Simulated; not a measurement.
## Point defect Cd interstitial in zinc-blende CdSe

Calculation: PBE, PAW (plane waves to 420 eV). Cell: 64 sites, 2×2×2 repeats of a cell of 8 atoms; final energies on a 2×2×2 shifted mesh. Site at the start: void with 4Se nearest. Charged cells carry a point-charge image correction with potential alignment at far atoms. Dielectric constants: PBE linear response of the host. Host gap at this level: 0.49 eV. These values are not converged in cell size to better than tenths of an eV. Levels are measured in PBE's own, too narrow, gap. Spin–orbit coupling is left out. Each state is the lowest found from its start.

Formation energies E_f are given with the Fermi level at the valence-band maximum. Chemical conditions: Cd-rich (Δμ(Cd) = 0.00 eV; only phases computed here count, gases as isolated molecules at 0 K); Se-rich (Δμ(Cd) = -1.27 eV; only phases computed here count, gases as isolated molecules at 0 K). Reference phases: Cd: hcp Cd.

The name describes the start; the neighbours show where the atoms ended.

Charges with a result: +2, +1, 0. Others weren't obtained, and one of them could lie lower, also by skipping a charge.

```
charge         moment (μB)  largest move off a lattice site (Å)  neighbours of the last Cd atom of the defect at the end (Å)  image correction with alignment (eV)  E_f, Cd-rich (eV)  E_f, Se-rich (eV)
------  ------------------  -----------------------------------  -----------------------------------------------------------  ------------------------------------  -----------------  -----------------
+2      not spin-polarised                                 0.19                           Se 2.69, Se 2.69, Se 2.69, Se 2.69                                  0.86              -0.51               0.76
+1†               quenched                                 0.18                           Se 2.71, Se 2.71, Se 2.71, Se 2.71                                  0.35                  –                  –
0†      not spin-polarised                                 0.15                           Se 2.75, Se 2.75, Se 2.75, Se 2.75                                  0.00               1.83               3.10
```

† Not settled in this cell, so no level is given: charge +1: a level filled in part, carriers not clearly localised, level within 0.1 eV of a band edge or past it; charge 0: carriers not clearly localised, level within 0.1 eV of a band edge or past it.

No band-filling correction is applied. At charge 0 the two extra electrons lie well above the conduction-band minimum in this cell and mesh, so its E_f is too high for an isolated defect, by more than the cell-size uncertainty stated above.

Starting moments that weren't kept: charge +1 began with 1 μB and ended with 0.0.

No other site or start that was run ended lower by more than 0.1 eV.
